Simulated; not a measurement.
## AlN: alloy series

Take AlN in the zinc blende structure (space group F-43m, No. 216) as the base.

```yaml
crystal:
  lattice:
    - [0.00000, 2.20161, 2.20161]
    - [2.20161, 0.00000, 2.20161]
    - [2.20161, 2.20161, 0.00000]
  atoms:
    - { symbol: N, position: [0.75000, 0.75000, 0.75000] }
    - { symbol: Al, position: [0.00000, 0.00000, 0.00000] }
```

The other end (x = 1) is GaN in the zinc blende structure (space group F-43m, No. 216): 11.76 Å³/atom, gap 1.54 eV; this end may not be an ambient phase.

Ga replaces a fraction x of Al; each row is one arrangement (x, atoms in the cell, starting space group or random), fully relaxed.

The values are results of Kohn–Sham DFT with the PBE functional, run with PAW and 420 eV plane waves, no spin-orbit coupling, not measurements.

```
change                         mixing energy  shortest interatomic distance  band gap
-----------------------------  -------------  -----------------------------  --------
base                                       –                        1.907 Å   3.31 eV
x(Ga) = 0.25, 8 atoms, Pmm2      +2 meV/atom                        1.901 Å   3.15 eV
x(Ga) = 0.25, 8 atoms, Amm2      +3 meV/atom                        1.896 Å   3.14 eV
x(Ga) = 0.25, 8 atoms, R3m       +5 meV/atom                        1.897 Å   2.95 eV
x(Ga) = 0.333, 6 atoms, Imm2     +1 meV/atom                        1.901 Å         ?
x(Ga) = 0.667, 6 atoms, I-4m2    +3 meV/atom                        1.911 Å   2.24 eV
x(Ga) = 0.667, 6 atoms, P3m1     +6 meV/atom                        1.900 Å   2.14 eV
x(Ga) = 0.75, 8 atoms, Amm2      +4 meV/atom                        1.911 Å   2.03 eV
x(Ga) = 0.75, 8 atoms, Cm        +2 meV/atom                        1.901 Å   2.05 eV
x(Ga) = 0.75, 8 atoms, R3m       +5 meV/atom                        1.900 Å   1.96 eV
```

What belongs in the blanks?


- x(Ga) = 0.333, 6 atoms, Imm2, band gap: 3.06 eV

Each cell is one ordered arrangement of few atoms, which overstates ordering effects compared with a random alloy. Whether these cells are dynamically stable was not tested. This is not the structure that AlN has at room temperature and ambient pressure. This is not the structure that GaN has at room temperature and ambient pressure.
